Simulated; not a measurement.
Step 4 of a relaxation of a melt-quenched model of amorphous Si24O51Sc2. It is a model cell: composition and starting density were chosen by hand, and all elements were melted together.

```
Sc2O51Si24
1.0
   10.90146     0.10584     0.27312
    0.10584    10.16147     0.01439
    0.27312     0.01439    10.40890
Si O Sc
24 51 2
Direct
  0.46299   0.11146   0.47075
  0.08742   0.94425   0.59525
  0.75917   0.74640   0.38492
  0.62691   0.14507   0.76589
  0.14553   0.55013   0.06247
  0.84576   0.46771   0.36550
  0.49021   0.66497   0.43884
  0.28474   0.23258   0.29559
  0.09540   0.01646   0.28894
  0.63131   0.03592   0.03918
  0.95339   0.42851   0.89684
  0.09578   0.39773   0.46633
  0.26718   0.88728   0.80382
  0.08424   0.84577   0.05251
  0.58800   0.72611   0.98505
  0.48870   0.68611   0.74013
  0.73141   0.48213   0.08966
  0.35447   0.14728   0.74484
  0.69247   0.25400   0.52392
  0.86179   0.95121   0.17942
  0.68105   0.98509   0.52914
  0.08160   0.22433   0.72011
  0.49532   0.30212   0.09976
  0.40211   0.52360   0.93327
  0.45345   0.53550   0.78265
  0.94465   0.91022   0.04941
  0.60414   0.73023   0.82618
  0.16200   0.87842   0.91962
  0.76157   0.11341   0.48010
  0.84942   0.61905   0.43336
  0.99617   0.82012   0.61415
  0.69352   0.63447   0.05116
  0.48610   0.20518   0.78208
  0.12073   0.55332   0.50166
  0.82163   0.81693   0.25873
  0.37452   0.12085   0.35240
  0.36543   0.76748   0.79122
  0.74217   0.03589   0.13931
  0.68187   0.10036   0.90180
  0.52350   0.69954   0.58889
  0.22669   0.34561   0.39867
  0.36988   0.74429   0.38935
  0.06135   0.31526   0.59356
  0.98016   0.39753   0.37345
  0.06876   0.68952   0.05818
  0.63728   0.00887   0.67996
  0.11241   0.97830   0.44062
  0.75081   0.38313   0.45640
  0.37298   0.31638   0.19762
  0.21291   0.89491   0.66131
  0.19915   0.53567   0.20214
  0.70158   0.25945   0.68225
  0.46112   0.64379   0.01861
  0.75779   0.84813   0.50714
  0.16713   0.15236   0.24870
  0.81502   0.42082   0.96886
  0.94768   0.04001   0.26892
  0.54983   0.24088   0.48445
  0.14333   0.90195   0.18487
  0.36768   0.10465   0.59461
  0.04592   0.44460   0.01465
  0.55497   0.98292   0.44944
  0.52539   0.14301   0.09096
  0.34103   0.01893   0.83724
  0.81120   0.48957   0.21918
  0.61858   0.38372   0.13292
  0.04321   0.07626   0.67748
  0.44441   0.51515   0.41807
  0.58654   0.88149   0.03162
  0.44748   0.37642   0.97317
  0.62425   0.69295   0.35860
  0.96091   0.54078   0.78135
  0.25489   0.54218   0.94765
  0.98803   0.28168   0.83341
  0.22588   0.23454   0.76104
  0.28068   0.57708   0.36496
  0.98244   0.63525   0.61907
```

Level of theory: PBE, scalar-relativistic without spin-orbit coupling (plane waves to 420 eV, PAW). Sampling: the zone centre alone; Fermi-Dirac width 0.02 eV; no spin polarisation.

Question: What forces act on the atoms?

Answer: 
```csv
atom,Fx,Fy,Fz
Si1,-0.05,0.08,-0.03
Si2,0.14,-0.01,-0.15
Si3,-0.11,0.14,0.17
Si4,-0.03,0.07,-0.07
Si5,0.00,-0.06,-0.07
Si6,-0.12,-0.02,-0.02
Si7,0.09,-0.05,-0.05
Si8,-0.04,0.03,0.01
Si9,-0.16,-0.12,0.08
Si10,0.15,-0.08,0.05
Si11,0.07,-0.08,-0.06
Si12,0.04,-0.07,0.00
Si13,0.00,-0.06,-0.02
Si14,-0.15,0.13,0.00
Si15,-0.05,-0.04,-0.11
Si16,-0.05,-0.05,-0.06
Si17,0.05,-0.01,0.01
Si18,-0.02,-0.09,0.06
Si19,0.09,0.01,0.14
Si20,0.14,-0.01,-0.06
Si21,0.15,-0.14,0.10
Si22,0.03,-0.17,0.14
Si23,-0.03,0.09,0.00
Si24,0.05,0.08,0.03
O25,0.00,-0.01,0.01
O26,0.02,-0.01,0.04
O27,0.08,-0.01,0.04
O28,0.03,-0.09,-0.03
O29,0.00,0.02,0.01
O30,0.14,-0.13,0.20
O31,0.00,0.22,-0.04
O32,0.04,0.00,0.00
O33,0.04,0.00,0.03
O34,0.03,-0.20,0.07
O35,0.00,0.01,0.00
O36,0.03,0.03,-0.01
O37,0.03,0.07,0.06
O38,-0.12,0.05,-0.05
O39,-0.05,-0.02,0.03
O40,-0.01,0.01,0.07
O41,-0.01,-0.12,-0.05
O42,-0.10,-0.03,0.01
O43,-0.07,0.16,-0.15
O44,0.07,-0.01,-0.06
O45,0.03,0.01,0.02
O46,-0.02,-0.01,-0.02
O47,0.01,0.03,-0.01
O48,0.05,0.08,-0.06
O49,0.07,-0.06,0.03
O50,-0.07,-0.04,-0.03
O51,0.06,0.01,0.19
O52,0.03,0.01,-0.06
O53,0.01,-0.05,-0.01
O54,-0.08,-0.06,-0.17
O55,0.01,0.12,-0.02
O56,-0.08,0.04,-0.03
O57,0.08,-0.03,0.01
O58,-0.06,-0.03,-0.02
O59,0.04,0.00,0.02
O60,0.03,-0.05,0.02
O61,-0.04,-0.03,-0.01
O62,-0.09,0.01,0.00
O63,-0.04,0.06,-0.03
O64,-0.05,0.10,-0.01
O65,-0.02,0.00,-0.03
O66,-0.06,-0.04,0.01
O67,-0.07,0.15,0.05
O68,0.08,-0.01,0.11
O69,-0.02,0.07,0.00
O70,-0.01,-0.03,0.00
O71,-0.05,-0.03,0.01
O72,-0.02,-0.24,0.22
O73,-0.02,0.02,0.01
O74,0.00,0.15,0.02
O75,0.02,-0.01,-0.02
Sc76,0.20,0.29,-0.48
Sc77,-0.31,0.04,0.00
```
(forces in eV/Å)
